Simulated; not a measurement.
Start from BN in the h-BN type structure (space group P6_3/mmc, No. 194; a = 2.500 Å, c = 6.412 Å).

Perturbation: every B is replaced by Bi, then cell and atoms are relaxed.

Levels (PAW): PBEsol-D3(BJ) (420 eV, scalar-relativistic without spin-orbit coupling); r2SCAN (500 eV, no SOC); HSE06 (420 eV, without spin-orbit coupling); PBEsol+SOC (420 eV, noncollinear with spin-orbit coupling).

The relaxed BiN (a = 4.131 Å, c = 5.100 Å) keeps the space group but is no longer layered: each Bi has three N at 2.39 Å in the plane and two at 2.55 Å along c.

One geometry, relaxed with PBEsol-D3(BJ), under each level:

```tsv
level	band gap	lowest conduction level above the VBM at special points
PBEsol-D3(BJ)	0.06 eV	H 0.06 eV; L 0.55 eV; Γ 1.53 eV; A 1.79 eV
r2SCAN	0.11 eV	H 0.11 eV; L 0.65 eV; Γ 1.62 eV; A 1.92 eV
HSE06	0.26 eV	H 0.26 eV; L 0.85 eV; Γ 1.92 eV
PBEsol+SOC	zero	–
```

The other levels were not relaxed again; they use the same geometry. The hybrid gap comes from the SCF mesh plus the semilocal run's edge points and a few special points and is an upper bound. The spin-orbit shifts are approximate. Spin-orbit coupling is missing from the scalar runs, and it is large for Bi. A substituted structure is a hypothetical phase: it was relaxed in the symmetry of its start and not tested for stability. Gaps this small are within the error of the level of theory; whether a gap is open can change with it.
